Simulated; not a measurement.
**Response to strain in MoTe2**

Take MoTe₂ in the 2H-MoS2 type structure (space group P6_3/mmc, No. 194; a = 3.497 Å, c = 13.697 Å; layered, stacked along the Cartesian z axis) as the base. Axes: x lies along a and z along c of the hexagonal cell.

Strains are applied to the cell and any free atomic positions relax; under biaxial strain the out-of-plane vector relaxes too.

Computed with PBE-D3(BJ) (PAW, spin-orbit coupling left out), earlier PAW set.

Task: Only one of these has no band gap. Which?
A. uniaxial strain ε_yy = +3.80 %
B. uniaxial strain ε_zz = −5.14 %
C. biaxial strain +1.18 %, plane normal [001], relaxed out of plane
D. tensor shear ε_yz = −3.68 %

Result: B, uniaxial strain ε_zz = −5.14 %. Computed: uniaxial strain ε_zz = −5.14 %: zero; tensor shear ε_yz = −3.68 %: 0.57 eV; biaxial strain +1.18 %, plane normal [001], relaxed out of plane: 0.55 eV; uniaxial strain ε_yy = +3.80 %: 0.55 eV

The mesh was chosen for an insulator and is coarse for the gapless case. Spin-orbit coupling, missing from the scalar runs, can matter with Te. Stability against distortions was not tested. All final runs are without spin polarisation. The program warned that a D3 coordination switch lies within reach, so dispersion energies are less smooth here. A zero or small gap of MoTe2 under uniaxial strain ε_zz = −5.14 % can be the functional's error rather than a property of the material.
